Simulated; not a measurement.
Starting geometry of a relaxation of a model of hydrogenated amorphous carbon (C60H8), as a machine-learned potential (CHGNet) and a short ab initio anneal left it, thermal displacements included (the thermostat lags, so the frame can be far hotter than the set 300 K). It is a model cell: composition and starting density were chosen by hand, and all elements were melted together.

```yaml
crystal:
  lattice:
    - [8.66651, 0.00000, 0.00000]
    - [0.00000, 8.66651, 0.00000]
    - [0.00000, 0.00000, 8.66651]
  atoms:
    - { symbol: C, position: [0.82605, 0.66175, 0.83259] }
    - { symbol: C, position: [0.81615, 0.51427, 0.58873] }
    - { symbol: C, position: [0.02753, 0.19797, 0.82442] }
    - { symbol: C, position: [0.83328, 0.41439, 0.85261] }
    - { symbol: C, position: [0.79719, 0.36465, 0.51693] }
    - { symbol: C, position: [0.82858, 0.80326, 0.75410] }
    - { symbol: C, position: [0.24623, 0.74360, 0.93458] }
    - { symbol: C, position: [0.33368, 0.74413, 0.32420] }
    - { symbol: C, position: [0.86032, 0.08509, 0.45859] }
    - { symbol: C, position: [0.66342, 0.24698, 0.29670] }
    - { symbol: C, position: [0.37314, 0.36201, 0.81095] }
    - { symbol: C, position: [0.30953, 0.71257, 0.62528] }
    - { symbol: C, position: [0.75026, 0.86936, 0.35555] }
    - { symbol: C, position: [0.47203, 0.32585, 0.68743] }
    - { symbol: C, position: [0.30609, 0.87290, 0.20498] }
    - { symbol: C, position: [0.25796, 0.59040, 0.94045] }
    - { symbol: C, position: [0.27370, 0.79476, 0.77505] }
    - { symbol: C, position: [0.15590, 0.18661, 0.54295] }
    - { symbol: C, position: [0.76202, 0.19084, 0.97491] }
    - { symbol: C, position: [0.28779, 0.94164, 0.47073] }
    - { symbol: C, position: [0.75168, 0.97502, 0.24155] }
    - { symbol: C, position: [0.81644, 0.94186, 0.82480] }
    - { symbol: C, position: [0.23305, 0.61657, 0.26714] }
    - { symbol: C, position: [0.63143, 0.30098, 0.99538] }
    - { symbol: C, position: [0.69734, 0.74396, 0.07284] }
    - { symbol: C, position: [0.65634, 0.66290, 0.23220] }
    - { symbol: C, position: [0.22933, 0.03829, 0.59166] }
    - { symbol: C, position: [0.14546, 0.02412, 0.01195] }
    - { symbol: C, position: [0.71175, 0.45428, 0.94894] }
    - { symbol: C, position: [0.85350, 0.80351, 0.59283] }
    - { symbol: C, position: [0.36457, 0.56626, 0.65940] }
    - { symbol: C, position: [0.87731, 0.23116, 0.55669] }
    - { symbol: C, position: [0.44439, 0.43544, 0.58105] }
    - { symbol: C, position: [0.86346, 0.52527, 0.75009] }
    - { symbol: C, position: [0.73544, 0.63254, 0.96046] }
    - { symbol: C, position: [0.12296, 0.04823, 0.84456] }
    - { symbol: C, position: [0.42015, 0.38784, 0.30253] }
    - { symbol: C, position: [0.75809, 0.70757, 0.36030] }
    - { symbol: C, position: [0.75828, 0.11337, 0.32824] }
    - { symbol: C, position: [0.66007, 0.34991, 0.42269] }
    - { symbol: C, position: [0.49133, 0.28435, 0.06282] }
    - { symbol: C, position: [0.20416, 0.95873, 0.73186] }
    - { symbol: C, position: [0.74239, 0.92265, 0.08959] }
    - { symbol: C, position: [0.31405, 0.49592, 0.22760] }
    - { symbol: C, position: [0.83438, 0.92376, 0.49663] }
    - { symbol: C, position: [0.11945, 0.13713, 0.12271] }
    - { symbol: C, position: [0.29931, 0.47639, 0.05743] }
    - { symbol: C, position: [0.87814, 0.25997, 0.88582] }
    - { symbol: C, position: [0.32919, 0.80039, 0.48578] }
    - { symbol: C, position: [0.03635, 0.23611, 0.65786] }
    - { symbol: C, position: [0.18755, 0.12977, 0.26153] }
    - { symbol: C, position: [0.22582, 0.87559, 0.04533] }
    - { symbol: C, position: [0.51172, 0.28718, 0.21105] }
    - { symbol: C, position: [0.31296, 0.51188, 0.80923] }
    - { symbol: C, position: [0.36062, 0.34375, 0.96264] }
    - { symbol: C, position: [0.77271, 0.01607, 0.96771] }
    - { symbol: C, position: [0.14827, 0.23475, 0.38840] }
    - { symbol: C, position: [0.51793, 0.42181, 0.43127] }
    - { symbol: C, position: [0.27787, 0.00471, 0.32506] }
    - { symbol: C, position: [0.81560, 0.66862, 0.51755] }
    - { symbol: H, position: [0.67262, 0.53750, 0.20505] }
    - { symbol: H, position: [0.53650, 0.67792, 0.27979] }
    - { symbol: H, position: [0.52723, 0.21947, 0.64076] }
    - { symbol: H, position: [0.13448, 0.64476, 0.18778] }
    - { symbol: H, position: [0.02365, 0.22034, 0.11818] }
    - { symbol: H, position: [0.08524, 0.37269, 0.65282] }
    - { symbol: H, position: [0.84508, 0.03450, 0.73152] }
    - { symbol: H, position: [0.10923, 0.35242, 0.36274] }
```

The numbers are results of PBE, scalar-relativistic without spin-orbit coupling (plane waves to 420 eV, PAW), not measurements. Sampling: one k-point at (1/4, 1/4, 1/4); Fermi-Dirac width 0.05 eV; no spin polarisation. The cell is held.

Cut-offs for bonds: C-C 1.70 Å, C-H 1.30 Å, H-H 0.90 Å.

Q: What does the relaxation do?

A: The energy falls by 219 meV/atom in 11 steps, and the largest force component goes from 8.55 to 0.015 eV/Å. The calculation finished and met its thresholds. Stress components of up to 9.9 GPa stay. Mean coordination at one set of cut-offs (metal atoms count anions alone where O, N, F or Cl are present): C 3.03 to 3.03, H 1.00 to 1.00.

Q: Which 6 atoms move most, and how (Å, apart from the cell's own change and a common shift)?

A: 
```json
[
 {"atom": "H63", "dx": "0.48", "dy": "0.45", "dz": "0.42"},
 {"atom": "H65", "dx": "0.54", "dy": "0.29", "dz": "-0.46"},
 {"atom": "C8", "dx": "-0.67", "dy": "-0.10", "dz": "-0.02"},
 {"atom": "C15", "dx": "-0.62", "dy": "-0.12", "dz": "0.05"},
 {"atom": "H67", "dx": "-0.51", "dy": "0.05", "dz": "-0.01"},
 {"atom": "C13", "dx": "0.49", "dy": "-0.05", "dz": "-0.02"}
]
```
